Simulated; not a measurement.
**Computed paths: Te vacancy in zinc-blende ZnTe, charge state +2**

Defect migration in zinc-blende ZnTe: Te vacancy, charge state +2. Level of theory: PBE, PAW (plane waves to 420 eV).

64-site cell at the relaxed PBE lattice, one k-point at (0.250, 0.250, 0.250), smearing 0.01 eV, spin-restricted, no finite-size correction. Static, classical nuclei. Spin-orbit coupling is left out. The charge state is imposed; whether it is stable for some Fermi level was not computed. Forms of the defect that were not tried may lie lower.

Barriers: single points on a 2×2×2 k-point mesh shifted by half a step at the bands' geometries.

```tsv
Route	Start site over the lowest site run (eV)	Hop (Å)	Forward barrier (eV)	Backward barrier (eV)	Neighbours at the start	Neighbours at the saddle	Saddle order	Forward, on the band's own sampling (eV)
one Te atom jumps into the vacancy from a nearby Te site (strongly reconstructed ends)	0.00	4.47	1.53	1.53	Zn at 2.59, 3 Zn at 2.68 Å	Zn at 2.53, Zn at 2.72, Zn at 2.91 Å	not checked	1.48
```

Paths come from climbing-image nudged elastic band runs.  

The whole set of runs took roughly 6 core-hours.
